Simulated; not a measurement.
Start from CdTe in the rock salt structure (space group Fm-3m, No. 225; relaxed with 0.1 eV smearing).

```
CELL_PARAMETERS angstrom
      0.00000     3.00023     3.00023
      3.00023     0.00000     3.00023
      3.00023     3.00023     0.00000
ATOMIC_POSITIONS crystal
  Cd 0.00000 0.00000 0.00000
  Te 0.50000 0.50000 0.50000
```

Cartesian axes are those of the cell as printed.

Method: PBEsol, scalar-relativistic without spin-orbit coupling.

Modification: an isotropic linear strain of −2.30 %; the atoms relax in the strained cell.

Problem. Predict the stress tensor and what it implies for the stiffness.

Solution. Stress of the strained cell less that of the base (GPa, compression positive):
```
    4.6     0.0     0.0
    0.0     4.6     0.0
    0.0     0.0     4.6
```

Then B = −ΔP/(ΔV/V₀) with ΔV/V₀ = -0.0674 gives secant stiffness values (nonlinear terms included at this strain): B ≈ 69 GPa.

As a check, the harmonic strain energy −½ V₀ Δσ:ε is 27 meV/atom; the computed energy rise is 25 meV/atom.

No phonon test of stability was made. The final runs are not spin-polarised. This is not the structure that CdTe has at room temperature and ambient pressure.
